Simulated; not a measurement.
Base system: KCl in the rock salt structure (space group Fm-3m, No. 225; a = 6.2437 Å). Axes: x, y, z lie along the cube axes.

Modification: tensile biaxial strain of 1.80 % in the plane normal to [111], as in epitaxy on a mismatched substrate; the out-of-plane cell vector and the atoms relax.

Level of theory: PBEsol/PAW, no spin-orbit coupling.

Task: Give the band edges at the high-symmetry points of the new zone, measured from its valence-band maximum.

Result: 
```json
[
 {"point": "Γ", "valence edge (eV)": "0.00", "conduction edge (eV)": "5.00"},
 {"point": "T", "valence edge (eV)": "-0.44", "conduction edge (eV)": "7.39"},
 {"point": "H₂", "valence edge (eV)": "-0.52", "conduction edge (eV)": "7.86"},
 {"point": "H₀", "valence edge (eV)": "-0.52", "conduction edge (eV)": "7.86"},
 {"point": "L", "valence edge (eV)": "-0.33", "conduction edge (eV)": "7.39"},
 {"point": "S₀", "valence edge (eV)": "-0.31", "conduction edge (eV)": "7.04"},
 {"point": "S₂", "valence edge (eV)": "-0.31", "conduction edge (eV)": "7.04"},
 {"point": "F", "valence edge (eV)": "-0.24", "conduction edge (eV)": "6.34"}
]
```

The gap is 5.00 eV, direct at Γ.

No phonon test of stability was made. Labels are those of the standard path for the cell's own space group.
